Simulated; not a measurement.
# B20 (FeSi-type) SiOs

The numbers are results of r²SCAN (PAW), not measurements.

Settings: plane-wave cutoff 500 eV, 8×8×8 k mesh, Fermi–Dirac smearing 0.05 eV, no spin polarisation, scalar-relativistic PAW data made under PBE.

Cell: relaxed at this level.

For B20 (FeSi-type) SiOs, the equilibrium volume per atom is 13.46 Å³/atom, the lattice constant a comes out as 4.758 Å and the band gap is 0.63 eV (on the SCF k mesh).

Spin–orbit coupling is not included.

The computed numbers hold no vibrational or temperature effects.

The result took roughly 3 core-minutes.
